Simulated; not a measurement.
## Pressure series in Mo2N

Base system: Mo$_{2}$N in the anti-anatase structure (space group I4_1/amd, No. 141).

```cif
data_Mo4N2
_chemical_formula_sum 'Mo4 N2'
_space_group_name_H-M_alt 'P 1'
_space_group_IT_number 1
_cell_length_a 5.01587
_cell_length_b 5.01587
_cell_length_c 5.01587
_cell_angle_alpha 129.825
_cell_angle_beta 129.825
_cell_angle_gamma 73.687
loop_
_space_group_symop_operation_xyz
  'x, y, z'
loop_
_atom_site_label
_atom_site_type_symbol
_atom_site_fract_x
_atom_site_fract_y
_atom_site_fract_z
_atom_site_occupancy
Mo1 Mo 0.98922 0.48922 0.50000 1
Mo2 Mo 0.23922 0.23922 0.00000 1
Mo3 Mo 0.76078 0.76078 0.00000 1
Mo4 Mo 0.51078 0.01078 0.50000 1
N1 N 0.25000 0.75000 0.50000 1
N2 N 0.50000 0.50000 0.00000 1
```

Cell and atoms are relaxed at each pressure.

Method: plane-wave PAW DFT at the PBE level (unnamed code 420 eV), no spin-orbit coupling, earlier PAW set.

Candidates:
(a) pressure 3 GPa
(b) pressure 75 GPa
(c) pressure 15 GPa
(d) pressure −2 GPa
(e) pressure 7 GPa

Base values:

```
Item       Value
---------  -----
c/a ratio  1.887
```

### Question
Order them by c/a ratio, highest first.

### Answer
(d) pressure −2 GPa (1.890), (a) pressure 3 GPa (1.884), (e) pressure 7 GPa (1.879), (c) pressure 15 GPa (1.871), (b) pressure 75 GPa (1.837)

Load acts through the strain it causes; cell and atoms are relaxed under it. No phonon test of stability was made. No other phases were tried under pressure. All final runs are without spin polarisation.
